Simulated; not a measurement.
Checking a run of the unnamed code on the (100) slab of Cl2 (cut from a parent of space group no. 64; 16 atoms in the cell). The aim is a self-consistent single point with DFT, PBE, plane waves, PAW files.

Cell that was meant: a = 4.1219 Å, b = 8.4167 Å, c = 21.7926 Å, α = 90.00°, β = 90.00°, γ = 90.00°.

Part of the input:

Unnamed-code input:
```yaml
  pseudopotentials: { paw: { folder: ./paw }, kind: paw }
scf:
  occupations: { method: cold, width: 0.01 Ry }
  convergence: { dr2_threshold: 1.0e-01 eV }
output:
  forces: true
  eigenvalues: true
```

Output, abridged:

```
WARN basis.ecutwfc = 420 eV, the default
   [... lines left out ...]
Bands: 72, of which v1, the nominal top of the filled ones, is band 56 counted from 1 (55 counted from 0)
Symmetry: 8 space group operations
Space group: Pcca (ITA 54), of the structure as read, at distance tolerance 9.1e-5 Å
k-points: 6 of 15
Initial density: superposition of atomic densities (neutral atoms: chi_scale 0, normalization atom)
Initial wavefunctions: pseudopotential atomic-orbital guess
Eigensolver: davidson
Functional: x = pbe(κ = 0.804, μ = 0.2195149727645171), c = pbe(β = 0.06672455060314922)
SCF iter   1: F=—  HF=-17273.711418 eV  |F-HF|=—  |Δ(HF+E_count)|=         —  Δρ=3.75e-2  dr2=5.57e0  ethr=3.10e-3  ⟨swp⟩=10.7  Hψ=2350  notcnv=0  defer=4
all-band conjugate gradients solve this SCF's bands
preconditioner: auto → Resta (q_TF=auto, 1.985 Å⁻¹)
   [... lines left out ...]
SCF iter   4: F=-17271.695850 eV  HF=-17271.695082 eV  |F-HF|=7.68e-4  |Δ(HF+E_count)|=   3.26e-4  S|Δr|=    0.00e0  Δρ=4.75e-4  dr2=1.20e-3  ethr=1.29e-5  ⟨swp⟩=20.0  Hψ=3388  notcnv=0
solved again in the potential of the output density, both published band edges hold within their bars, but not every published eigenvalue does …
SCF 1 converged in 4 iterations: F = -17271.695850 eV  dr2 = 1.20e-3
Stability not checked (fill_not_monotonic)
Free energy (F): -17271.695850 eV
Internal energy: -17271.695850 eV  (E = F + TS)
E sigma→0 (E₀):  -17271.695850 eV
Fermi energy:    -1.182023 eV
--- Forces (eV/Å), atoms counted from 1 ---
  atom   1  Cl     0.18526116     0.39113447    -0.06344030
  atom   2  Cl    -0.18526116    -0.39113447    -0.06344030
  atom   3  Cl    -0.18526116     0.39113447    -0.06344030
  atom   4  Cl     0.18526116    -0.39113447    -0.06344030
   [... lines left out ...]
  atom  16  Cl     0.18526116    -0.39113447     0.06344030
--- Stress (GPa, compression-positive) ---
        0.723157       0.000000      -0.000000
        0.000000       1.259543       0.000000
       -0.000000       0.000000       0.523743
  P = ⅓ Tr σ = 0.8355 GPa (8.355 kbar)
  The stress holds the Pulay correction. Without it, at fixed plane waves, as pw.x and ABINIT print it: P = 0.8323 GPa
```

### Question
Can these results be used? Check the input.

### Answer
The input is not sound, though here the energy, gap and forces came out close to those of a tight run. The fault is a convergence threshold that is too loose. A loop that stops early leaves an energy error of second order in the density error, but errors of first order in forces and stress. To fix it, tighten the threshold. The run converged in 4 iterations, and against the sound input the free energy stays essentially unchanged (within 1 meV/atom), the largest force hardly changes (0.435 to 0.437 eV/Å) and the gap on the mesh stays at 2.284 eV.

The sound input it was made from differs as follows (other fixes are possible):
```diff
-  convergence: { dr2_threshold: 1.0e-01 eV }
```

With that input, the run converged in 7 iterations: free energy E − TS (on the zero of these files) -17271.6960 eV; top of the valence band (on the code's own zero) -2.43 eV; gap on the k-point mesh 2.28 eV; pressure averaged over the cell with its vacuum 0.83 GPa; largest force (vector length) 0.435 eV/Å (DFT, PBE, plane waves, PAW files).

On the sound input: the starting cell comes from a database of computed structures (which also holds hypothetical and non-ambient phases and stackings), without a prior relaxation at this level. The slab is cut from that crystal, and its faces are unrelaxed. Its lattice was rescaled in the plane by a random factor within 2.5 % of one. Spin polarisation is off, which suits the closed-shell Cl2 molecules, left whole by the cut; a gap of a slab can lie between surface states.
